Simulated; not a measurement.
BaO (Fm-3m), PBEsol, rigid bands run with an electronic-structure code: N_v = 1.67e20 cm⁻³ at 300 K and a hole conductivity mass of 0.990 mₑ.

### Question
For 1e17 holes per cm³ at 300 K, place the Fermi level, estimate the Seebeck coefficient of a parabolic band with constant τ, and give mobility and conductivity for τ = 10 fs.

### Answer
The level lies k_BT ln(N_v/p) = 0.192 eV above the valence-band maximum. S ≈ +(k_B/e)[ln(N_v/p) + 5/2] = 855 μV/K, against 859 μV/K from the full bands (mean over directions). μ = eτ/m = 17.8 cm²/(V·s) and σ = peμ = 0.285 S/cm. τ is assumed, not computed.

Band transport and this doping are assumed; polarons and phonon drag are left out. Spin-orbit coupling is left out; where it splits the top of the valence band, N_v and the p-type Seebeck coefficient come out somewhat high without it.
